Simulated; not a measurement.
# InP under a change: holes 1.0×10^21 cm⁻³

Consider InP in the zinc blende structure (space group F-43m, No. 216; a = 5.960 Å).

One thing is altered: hole doping at 1.0×10^21 cm⁻³ (0.0529 per cell), with a uniform compensating background at fixed cell and a 300 K Fermi–Dirac width.

Computed with PBE (PAW; 420 eV plane waves; no spin-orbit coupling). Γ-centred 22×22×22 mesh, Fermi–Dirac width 0.0259 eV.

```json
[
 {"quantity": "gap between the host's bands", "base": "0.44 eV", "changed": "0.46 eV", "shift": "+0.02 eV"},
 {"quantity": "gap character", "base": "direct at Γ", "changed": "direct at Γ", "shift": "–"},
 {"quantity": "valley order (the lowest conduction-band minima on the path, energy above the VBM, named in the base's zone)", "base": "Γ 0.44 eV; L along ⟨111⟩ 1.38 eV; X along ⟨100⟩ 1.85 eV", "changed": "Γ 0.46 eV; L along ⟨111⟩ 1.41 eV; X along ⟨100⟩ 1.90 eV", "shift": "–"},
 {"quantity": "Fermi level relative to the doped band's edge (positive inside the band; to 0.05 eV)", "base": "–", "changed": "+0.20 eV", "shift": "–"}
]
```

Cost of the whole job for the changed cell (relaxation, final SCF and bands): very roughly 50 core-seconds.

Carriers are added with a uniform compensating background; total energy and stress of such cells depend on the potential's zero and are not compared. No symmetry-breaking start was tried, so stability is untested.
